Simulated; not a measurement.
Start from a 16-atom supercell of ZnSiP₂ in the chalcopyrite structure (space group I-42d, No. 122) at its relaxed geometry.

```xyz
16
Lattice="-5.3775 5.3775 0.0000 2.6888 2.6888 5.2330 2.6888 2.6888 -5.2330" Properties=species:S:1:pos:R:3 pbc="T T T"
Zn     2.6888     5.3775    -2.6165
Zn    -2.6888     5.3775    -2.6165
Zn     0.0000     0.0000     0.0000
Zn     0.0000     5.3775     0.0000
Si     0.0000     8.0663    -2.6165
Si     2.6888     5.3775     2.6165
Si     2.6888     2.6888     0.0000
Si    -2.6888     2.6888     0.0000
P      1.3444     1.4348    -1.3083
P      1.3444     6.8123    -1.3083
P     -1.3444     9.3203    -1.3083
P     -1.3444     3.9428    -1.3083
P     -1.4348     6.7219     1.3083
P      1.2540     4.0331    -3.9248
P      1.4348     4.0331     1.3083
P     -1.2540     6.7219    -3.9248
```

Calculations: r2SCAN, PAW, 500 eV (without spin-orbit coupling).

Before the change:

The pressure comes out as 0.0 GPa and the mean distance from the defect site to its nearest host atoms comes out as 2.26 Å.

The change: a neutral Sn on a Si site, atoms relaxed at fixed cell, starting from a slightly rattled geometry.

Estimate the effect on the largest displacement of a host atom from its site in the perfect cell.

The largest displacement of a host atom from its site in the perfect cell is 0.21 Å.

What happens to the pressure?

The pressure goes from zero to 4.4 GPa.

What happens to the mean distance from the defect site to its nearest host atoms?

The mean distance from the defect site to its nearest host atoms rises by 0.19 Å (2.26 Å → 2.45 Å).

The cell is small, so the values are those of an ordered compound at a high defect concentration; dilute-limit values will differ. The defect cell was run with spin polarisation and ends non-magnetic (0.0 μB), as expected for Sn on a Si site, since both have four valence electrons.
